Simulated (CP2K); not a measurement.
Short convergence ladders for LaBi3 (P4mm, 4 atoms in the cell)

```
LaBi3
1.0
    4.99672     0.00000     0.00000
    0.00000     4.99672     0.00000
    0.00000     0.00000     4.99672
La Bi
1 3
Direct
  0.00000   0.00000   0.01001
  0.50000   0.00000   0.50000
  0.00000   0.50000   0.50000
  0.50000   0.50000   0.00000
```

Base method: PBEsol, GPW, DZVP-MOLOPT-SR-GTH basis, GTH-PBE potentials (GTH_POTENTIALS) run with CP2K.

Base settings: CUTOFF = 500 Ry; REL_CUTOFF = 40 Ry; SMEAR/METHOD = GAUSSIAN; SIGMA = 0.1 eV; KPOINTS/SCHEME = MONKHORST-PACK 3 3 3; XC_FUNCTIONAL = PBE:PBESOL; La/BASIS_SET = DZVP-MOLOPT-SR-GTH-q11; La/POTENTIAL = GTH-PBE-q11; Bi/BASIS_SET = DZVP-MOLOPT-SR-GTH-q5; Bi/POTENTIAL = GTH-PBE-q5.

Core times come from one kind of shared machine, to one figure; runs under 30 s give none.

**Shifted k-point meshes**

Only quantities that move along the ladder and can be compared are tabulated.

| KPOINTS/SCHEME | free energy less the last step's (meV/atom) | pressure (GPa) | largest difference of a force vector from the last step's (eV/Å) |
|---|---|---|---|
| MACDONALD 1 1 1 0.5 0.5 0.5 | 1235.12 | 11.00 | 2.289 |
| MONKHORST-PACK 2 2 2 | -179.11 | 1.16 | 0.106 |
| MACDONALD 3 3 3 0.1666666667 0.1666666667 0.1666666667 | 132.65 | 2.14 | 0.051 |
| MONKHORST-PACK 4 4 4 | -20.60 | 0.49 | 0.007 |
| MACDONALD 5 5 5 0.1 0.1 0.1 | -2.98 | 0.77 | 0.011 |
| MACDONALD 7 7 7 0.07142857143 0.07142857143 0.07142857143 | 5.41 | 0.43 | 0.005 |
| MACDONALD 9 9 9 0.05555555556 0.05555555556 0.05555555556 | 0.00 | 0.52 | 0.000 |

Coarsest KPOINTS/SCHEME that holds the free energy within 5 meV/atom: not settled: the last two steps still differ by 5.4 meV/atom, over half the tolerance, so the ladder does not show it.

Coarsest KPOINTS/SCHEME that holds the pressure within 0.5 GPa of the last step, with all finer ones: MONKHORST-PACK 4 4 4; the step before is off by 1.6 GPa.

**The k-point mesh at a smearing width of 0.3 eV**

In this ladder: SIGMA = 0.3 eV. Moved along: GAMMA_CENTERED.

Only quantities that move along the ladder and can be compared are tabulated.

```csv
KPOINTS/SCHEME,free energy less the last step's (meV/atom),pressure (GPa),largest difference of a force vector from the last step's (eV/Å)
MONKHORST-PACK 3 3 3,109.87,1.61,0.049
MONKHORST-PACK 4 4 4,-7.61,0.45,0.012
MONKHORST-PACK 5 5 5,-3.36,0.58,0.013
MONKHORST-PACK 6 6 6,5.20,0.68,0.006
MONKHORST-PACK 7 7 7,-5.09,0.51,0.005
MONKHORST-PACK 9 9 9,0.00,0.56,0.000
```

Coarsest KPOINTS/SCHEME that holds the forces within 0.02 eV/Å of the last step, with all finer ones: MONKHORST-PACK 4 4 4; the step before is off by 0.049 eV/Å.

Coarsest KPOINTS/SCHEME that holds the free energy within 2 meV/atom: not settled: the last two steps still differ by 5.1 meV/atom, over half the tolerance, so the ladder does not show it.

Coarsest KPOINTS/SCHEME that holds the pressure within 0.2 GPa of the last step, with all finer ones: MONKHORST-PACK 4 4 4; the step before is off by 1.0 GPa.

**The width of Methfessel-Paxton smearing**

In this ladder: SMEAR/METHOD = METHFESSEL_PAXTON; KPOINTS/SCHEME = MONKHORST-PACK 5 5 5.

Narrow widths need finer meshes than wide ones, so the last steps can hold mesh noise.

Only quantities that move along the ladder and can be compared are tabulated; pressure and forces are left out, as mesh noise rules them at narrow widths.

| SIGMA | free energy less the last step's (meV/atom) | core time / last (rough) |
|---|---|---|
| 1 eV | 6.56 | 1.0 |
| 0.5 eV | -3.75 | 0.8 |
| 0.3 eV | -4.15 | 0.9 |
| 0.2 eV | -2.47 | 0.6 |
| 0.1 eV | 0.00 | 1 |

State of the free energy at the end of the ladder: still drifting one way, by 4.1 meV/atom over the last two steps, so the last step is no safe reference.

0.5 eV and 0.3 eV differ by 0.40 meV/atom in the free energy. Their distance from the last step, about 4 meV/atom, is no measure of their error: the k-point ladders above still move by about 5 meV/atom between fine meshes, so mesh noise at 5 5 5 can be as large.

On the base run: the starting cell comes from a database of computed structures (which also holds hypothetical and non-ambient phases and stackings), without a prior relaxation at this level. Its lattice was rescaled by up to half a per cent. One atom was moved a little off its site on purpose. Values carry the incompleteness of an atom-centred basis. The potentials were made for another functional than the one used. Without a gap this mesh is coarse (it stands for a supercell whose shortest vector is 15 Å).

Left out of this page: 2 runs of the series outside the window shown, repeating another row's setting, or not comparable.
